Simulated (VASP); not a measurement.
## KMgF3: band gap against strain

KMgF3 (cubic perovskite, Pm-3m, 12.659 Å³/atom and stress up to 0.13 GPa in the relaxed cell, cube axes along x, y and z) under an equal strain ε along x and y, with z held. PBEsol in VASP (plane waves, PAW), 600 eV, 8×8×8 Γ-centred mesh, Gaussian smearing 0.05 eV; ions are relaxed, or left where forces stay under 0.02 eV/Å, within the symmetry of each cell. Gaps are the smallest on the run's k-mesh, which can miss an edge that lies off it, without spin-orbit coupling; in all rows the valence edge lies at about 1.4 Å⁻¹ from Γ and the conduction edge at Γ.

Here s stands for strain and Eg for gap.

| strain (%) | gap (eV) |
|---|---|
| -3.00 | ? |
| -1.50 | 7.34 |
| -1.00 | 7.27 |
| -0.50 | 7.20 |
| 0.00 | 7.13 |

Problem. Fit Eg against s with a straight line, and predict the withheld value at s = -3.00.

Solution. Means: s -0.75000, Eg 7.235. About the means, the sum of products is -0.17500 and the sum of squares of s is 1.2500; the slope is their ratio. Least squares gives Eg = 7.130 - 0.1400·s. Residuals (row less fit): 0.000, 0.000, 0.000, 0.000; standard error 0.000 (degrees of freedom: 2). Over these rows the gap moves by about -14 eV per unit strain. At the withheld row, Eg = 7.130 - 0.1400 × (-3.0) = 7.550 eV. The calculation gives 7.57 eV, 0.020 eV above the prediction (4.5 % of the range of Eg in the table, withheld row included). The row lies outside the fitted rows, so this is an extrapolation. The scatter of the fitted rows lies below the last printed digit of the gaps, so their rounding, not the scatter, limits the slope.

The primitive cell can neither tilt nor turn polar against its symmetry, as such crystals can under strain. Rows are the converged runs of the series near zero and its far end, less any whose ions stayed unrelaxed beside relaxed ones; series whose fitted rows scatter by over a few per cent of the range, as at a crossing or softening among them, aren't shown in this form. Most that stay on the fit to the last digits aren't either.
